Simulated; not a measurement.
A computed series for Li2Se: response to strain

The parent structure is Li2Se in the anti-fluorite structure (space group Fm-3m, No. 225).

```yaml
crystal:
  lattice:
    - [0.00000, 3.00315, 3.00315]
    - [3.00315, 0.00000, 3.00315]
    - [3.00315, 3.00315, 0.00000]
  atoms:
    - { symbol: Li, position: [0.25000, 0.25000, 0.25000] }
    - { symbol: Li, position: [0.75000, 0.75000, 0.75000] }
    - { symbol: Se, position: [0.00000, 0.00000, 0.00000] }
```

Strains are applied to the cell and any free atomic positions relax.

Level of theory: Kohn–Sham DFT with the PBE functional, run with PAW and 420 eV plane waves, scalar-relativistic without spin-orbit coupling.

Notes on the quantities. energy relative to the base: free energy F.

```csv
variant,energy relative to the base,band gap,shortest interatomic distance,smallest direct gap
base,0 meV/atom,2.98 eV,260.1 pm,3.38 eV
isotropic strain −3.00 %,+17 meV/atom,2.90 eV,252.3 pm,3.78 eV
isotropic strain −2.00 %,+7.3 meV/atom,2.93 eV,254.9 pm,3.64 eV
isotropic strain −1.50 %,+4.0 meV/atom,2.94 eV,256.2 pm,3.57 eV
isotropic strain −1.00 %,+1.8 meV/atom,2.96 eV,257.5 pm,3.51 eV
isotropic strain −0.50 %,+0.4 meV/atom,2.97 eV,258.8 pm,3.44 eV
isotropic strain +0.50 %,+0.4 meV/atom,2.99 eV,261.4 pm,3.32 eV
isotropic strain +1.50 %,+3.7 meV/atom,3.01 eV,264.0 pm,3.19 eV
isotropic strain +2.00 %,+6.4 meV/atom,3.02 eV,265.3 pm,3.14 eV
isotropic strain +3.00 %,+14 meV/atom,3.02 eV,267.9 pm,–
```

Stability against distortions was not tested.
